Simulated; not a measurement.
# Ba, response to strain

Consider Ba in the bcc (W type) structure (space group Im-3m, No. 229; a = 4.882 Å; relaxed with 0.1 eV smearing). Axes: x, y, z lie along the cube axes.

Strains are applied to the cell and any free atomic positions relax.

Level of theory: DFT with PBEsol, PAW potentials and a 420 eV plane-wave cutoff, no spin-orbit coupling.

Notes on the quantities. energy relative to the base: free energy F.

```csv
uniaxial strain ε_zz (%),energy relative to the base (meV/atom)
0,0.0
0.5,0.0
1,0.2
1.5,?
2,0.8
2.5,1.3
3,1.8
```

Task: Fit ΔE = Aε² + Bε³ (ε in %) to the rows shown and predict the withheld row.

Result: Least squares on the printed values gives A = 0.208 and B = -0.0021 meV/atom (largest residual 0.1 meV/atom); this predicts 0.5 meV/atom, and the run gives 0.5 meV/atom, in agreement.

Whether these cells are dynamically stable was not tested.
